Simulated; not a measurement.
Start from C in the diamond structure (space group Fd-3m, No. 227; a = 3.572 Å). Axes: x, y, z lie along the cube axes.

Level of theory: PBE, PAW, cutoff 420 eV, no SOC, earlier PAW set.

Before the change:

Valence-band top at Γ: 0.00, 0.00, 0.00 eV
Smallest direct gap: 5.58 eV
Valley order: a point along ⟨100⟩, about 1.2 Å⁻¹ from Γ 4.13 eV

Perturbation: strain tensor (xx, yy, zz, yz, xz, xy) = (−1.72, +0.06, +0.36, −0.31, +1.67, −0.98) %, atoms relaxed at fixed cell.

### Question
How does this affect the valence-band top at Γ, smallest direct gap and valley order?

### Answer
The valence-band top at Γ (three highest levels, from the VBM) becomes 0.00, -0.30, -0.35 eV (base: 0.00, 0.00, 0.00 eV); the smallest direct gap drops by 0.85 eV, from 5.58 eV to 4.73 eV; the valley order (the lowest conduction-band minima on the path, energy above the VBM, named in the base's zone) changes from a point along ⟨100⟩, about 1.2 Å⁻¹ from Γ 4.13 eV to a point along [100], about 1.3 Å⁻¹ from Γ 3.64 eV; a point along [010], about 1.4 Å⁻¹ from Γ 3.93 eV; a point along [001], about 1.2 Å⁻¹ from Γ 4.10 eV; Γ 4.73 eV.

Whether these cells are dynamically stable was not tested.
